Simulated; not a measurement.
The parent structure is KMgF3 in the cubic perovskite structure (space group Pm-3m, No. 221).

```xyz
5
Lattice="3.9913 0.0000 0.0000 0.0000 3.9913 0.0000 0.0000 0.0000 3.9913" Properties=species:S:1:pos:R:3 pbc="T T T"
K      0.0000     0.0000     0.0000
Mg     1.9957     1.9957     1.9957
F      1.9957     0.0000     1.9957
F      0.0000     1.9957     1.9957
F      1.9957     1.9957     0.0000
```

Cartesian axes are those of the cell as printed.

Level of theory: PBEsol, no SOC.

The change: an isotropic linear strain of −3.00 %, atoms relaxed at fixed cell.

Question: Predict the stress tensor and what it implies for the stiffness.

Answer: Stress of the strained cell less that of the base (GPa, compression positive):
```
   8.12    0.00    0.00
   0.00    8.12    0.00
   0.00    0.00    8.12
```

Then B = −ΔP/(ΔV/V₀) with ΔV/V₀ = -0.0873 gives secant stiffness values (nonlinear terms included at this strain): B ≈ 93 GPa.

As a check, the harmonic strain energy −½ V₀ Δσ:ε is 29 meV/atom; the computed energy rise is 26 meV/atom.

Whether these cells are dynamically stable was not tested.
